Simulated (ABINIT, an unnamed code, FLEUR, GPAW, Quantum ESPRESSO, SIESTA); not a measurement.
# One structure in several programs: Bi (R-3m, 2 atoms in the cell)

Self-consistent single point.

```yaml
crystal:
  lattice:
    - [4.16582, -2.27500, 0.00000]
    - [4.16582, 2.27500, 0.00000]
    - [2.92342, 0.00000, 3.73943]
  atoms:
    - { symbol: Bi, position: [0.23400, 0.23400, 0.23400] }
    - { symbol: Bi, position: [0.76600, 0.76600, 0.76600] }
```

Shared settings, as the unnamed code writes them: kpoints.mp_grid.grid = 4 4 4; scf.occupations.method = fermi_dirac; scf.occupations.width = 0.1 eV. Potentials and cutoffs stand in the table.

| code | model | pressure (GPa) | largest force (eV/Å) | cutoff |
|---|---|---|---|---|
| ABINIT | PBE, norm-conserving pseudopotentials (PseudoDojo nc-sr-05 PBE standard) | 1.32 | 0.053 | 66 Ry |
| GPAW | PBE, GPAW PAW datasets PBE (gpaw-data 1.0.1) | 1.35 | 0.066 | 550 eV |
| FLEUR | PBE, all-electron FLAPW (FLEUR), scalar-relativistic valence | – | 0.046 | Kmax 3.8 1/bohr |
| SIESTA | GGA PBE, numerical atomic orbitals DZP, PseudoDojo PBE standard norm-conserving potentials (rewritten from UPF to PSML) | 1.96 | 0.109 | grid 350 Ry |
| Quantum ESPRESSO | PBE, PseudoDojo standard norm-conserving (PBE) pseudopotentials | 1.36 | 0.054 | 70 Ry |
| unnamed code | PBE, default PAW files | 1.40 | 0.059 | default |

A dash marks a value that a program does not give, or that is left out as unsure.

On the unnamed code's run: spin-orbit coupling is off.

The spread over the programs that give each value: pressure within 0.64 GPa; largest force within 0.063 eV/Å.

SIESTA uses small atom-centred bases, whose incompleteness enters pressures, forces and empty levels differently from a plane-wave cutoff. FLEUR treats all electrons, but the usual bases taken here (sphere radii, linearisation, local orbitals, empty states) were not tested for convergence, so the values are no reference for the others. The unnamed code's pressure is given at a fixed set of plane waves, as the other plane-wave codes print theirs. In the force vectors, SIESTA (by 0.166) lies more than 0.08 eV/Å from the median of the plane-wave programs.

On the base mesh (6 6 6) the same programs gave: the unnamed code pressure 1.59 GPa; Quantum ESPRESSO pressure 1.55 GPa; ABINIT pressure 1.52 GPa; GPAW pressure 1.52 GPa; SIESTA pressure 2.12 GPa.

The starting cell has typed, rounded lattice constants, without a prior relaxation at this level.

Left out of this page: CP2K (on another mesh); Elk (not drawn, or without a comparable value).

Keys are those of the unnamed code.
